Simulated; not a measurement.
A run: CsSnI3 with a change (biaxial strain −1.00 %, plane normal [111], relaxed out of plane); PBE (plane waves to 420 eV, PAW, no SOC).

Input:

Input:
```yaml
crystal:
  lattice:
    - [8.7802863932, 0, 0]
    - [4.3901431966, 7.603951069, 0]
    - [4.3901431966, -2.5346503563, 3.6388480751]
  atoms:
    - { symbol: Cs, position: [0, 0, 0] }
    - { symbol: Sn, position: [0, 0.5, 0.5] }
    - { symbol: I, position: [0.5, 0, 0] }
    - { symbol: I, position: [0, 0.5, 0] }
    - { symbol: I, position: [0.5, 0.5, 0] }
basis: { ecutwfc: 420, ecutrho_ratio: 4, xc_grid: 2, fft_grid_basis: typed }
kpoints: { mp_grid: { grid: [6, 6, 6] } }
hamiltonian:
  xc: pbe
  dispersion: none
  pseudopotentials: { kind: paw }
scf: { occupations: { method: fermi_dirac, width: 0.05 } }
relax: { f_tol: 0.005, max_steps: 50, cell: { stress_tol: 0.01, fix: [a, b, gamma] } }
output: { forces: true, stress: true }
checkpoint: { write: state.ck, write_every: 1000 }
```

Output (explanatory and most iteration lines left out):

```
Relaxation: its limit of steps is 50 (relax.max_steps)
Pseudopotential: Cs, paw, valence charge 9
Pseudopotential: Sn, paw, valence charge 14
Pseudopotential: I, paw, valence charge 17
Crystal: 5 atoms, lattice volume = 242.947 Å³
Basis set: ecut = 420 eV, 4765 PW (Γ), exchange–correlation on 120×120×90 points (8 copies of the dense FFT grid, shifted against one another)
Bands: 45, of which v1, the nominal top of the filled ones, is band 37 counted from 1 (36 counted from 0)
Symmetry: 12 space group operations
Space group: R-3m (ITA 166), of the structure as read, at distance tolerance 6.2e-5 Å
k-points: 32 of 216
Functional: x = pbe(κ = 0.804, μ = 0.2195149727645171), c = pbe(β = 0.06672455060314922)
SCF iter   1: F=—  HF=-34238.475668 eV  |F-HF|=—  |Δ(HF+E_count)|=         —  Δρ=5.06e-4  dr2=5.46e-4  ethr=1.77e-3  ⟨swp⟩=10.2  Hψ=6970  notcnv=0  defer=11
SCF iter   2: F=—  HF=-34238.475077 eV  |F-HF|=—  |Δ(HF+E_count)|=   5.91e-4  Δρ=4.31e-4  dr2=4.50e-4  ethr=7.38e-7  ⟨swp⟩=3.2  Hψ=3642  notcnv=0  defer=36
SCF 1 converged in 7 iterations: F = -34238.475388 eV  dr2 = 2.67e-8
relax step   1: F+E_penalty+E_count = -34238.47538753 eV  Δ(F+E_penalty+E_count) = +0.000e0 eV  max|allowed force component| = 4.796e-29 eV/Å  Δτ_max = 0.0000 Å  P = +0.357 GPa  Ω = 242.947 Å³  fix = [a, b, gamma]  reactions: a +0.402, b +0.402 GPa  (7 SCF iters, dr2 threshold 1.00e-7 eV, accepted)
[... steps on the carried basis left out ...]
relax step   3: F+E_penalty+E_count = -34238.47759512 eV  Δ(F+E_penalty+E_count) = -9.540e-4 eV  max|allowed force component| = 4.712e-29 eV/Å  Δτ_max = 0.0000 Å  P = +0.163 GPa  Ω = 245.822 Å³  energy of the carried Pulay correction = -2.205e-4 eV  fix = [a, b, gamma]  reactions: a +0.241, b +0.241 GPa  (5 SCF iters, dr2 threshold 8.05e-8 eV, accepted)
Crystal: 5 atoms, lattice volume = 245.822 Å³
SCF iter   1: F=—  HF=-34238.466207 eV  |F-HF|=—  |Δ(HF+E_count)|=         —  Δρ=2.71e-4  dr2=6.40e-6  ethr=3.44e-7  ⟨swp⟩=3.6  Hψ=10896  notcnv=0
SCF iter   2: F=—  HF=-34238.474781 eV  |F-HF|=—  |Δ(HF+E_count)|=   8.57e-3  Δρ=1.36e-4  dr2=1.05e-6  ethr=8.65e-9  ⟨swp⟩=2.4  Hψ=2182  notcnv=0
SCF 4 converged in 8 iterations: F = -34238.477818 eV  dr2 = 5.53e-13
SCF converged after 8 iterations
Free energy (F): -34238.477818 eV
Internal energy: -34238.477682 eV  (E = F + TS)
E sigma→0 (E₀):  -34238.477750 eV
Entropy (-TS):   -0.000136 eV (-0.027 meV/atom)
Fermi energy:    5.075401 eV
--- Forces (eV/Å), atoms counted from 1 ---
  atom   1  Cs     0.00000000    -0.00000000     0.00000000
  atom   2  Sn     0.00000000    -0.00000000     0.00000000
  atom   3  I      0.00000000     0.00000000    -0.00000000
  atom   4  I     -0.00000000     0.00000000     0.00000000
  atom   5  I     -0.00000000    -0.00000000     0.00000000
--- Stress (GPa, compression-positive) ---
        0.240975       0.000000       0.000000
        0.000000       0.240975      -0.000000
        0.000000      -0.000000       0.004457
  P = ⅓ Tr σ = 0.1621 GPa (1.621 kbar)
--- Relaxed structure (3 steps of the walk, 3 accepted, 1 SCFs on fresh bases) ---
  cell:  # Å, volume = 245.8216 Å³
    - [8.780286393191894, 2.5182623446252654e-40, -1.5808669559243887e-34]
    - [4.390143196595947, 7.603951069007021, -3.4827952713067336e-11]
    - [4.390143196595947, -2.53465035631881, 3.6819010819975047]
  atoms:
    - { symbol: Cs, position: [2.284923218689398e-36, 1.0247615702962088e-36, -7.056921694731363e-36] }
    - { symbol: Sn, position: [5.551115123125783e-17, 0.49999999999999994, 0.4999999999999999] }
    - { symbol: I, position: [0.49999999999999994, -3.1965744319745784e-36, -7.056921694803858e-36] }
    - { symbol: I, position: [1.5841755923268167e-17, 0.5, 8.077935669463161e-28] }
    - { symbol: I, position: [0.5, 0.5, 8.077935669463161e-28] }
```

With I present, leaving out spin-orbit coupling can change the band edges. Stability against distortions was not tested. The cell was made from CsSnI3 in the cubic perovskite structure (space group Pm-3m, No. 221) by this change: biaxial strain −1.00 %, plane normal [111], relaxed out of plane. Many cubic perovskites are stable only at high temperature; tilts and polar distortions were not tested.
